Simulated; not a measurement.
**Pressure series in SiC**

The parent structure is SiC in the zinc blende structure (space group F-43m, No. 216; a = 4.356 Å).

Cell and atoms are relaxed at each pressure.

Method: r2SCAN, no spin-orbit coupling.

| case | lattice parameter a | smallest direct gap |
|---|---|---|
| base | 4.356 Å | 5.05 eV |
| pressure −2 GPa | 4.369 Å | 5.04 eV |
| pressure −1 GPa | 4.363 Å | 5.04 eV |
| pressure 0.9 GPa | 4.351 Å | 5.05 eV |
| pressure 2.1 GPa | 4.343 Å | 5.06 eV |
| pressure 4.5 GPa | 4.329 Å | 5.07 eV |
| pressure 9 GPa | 4.303 Å | 5.09 eV |
| pressure 15 GPa | 4.272 Å | 5.12 eV |
| pressure 22.5 GPa | 4.236 Å | 5.15 eV |
| pressure 30 GPa | 4.203 Å | 5.17 eV |

Load acts through the strain it causes; cell and atoms are relaxed under it. Stability against distortions was not tested. Competing high-pressure phases were not computed.
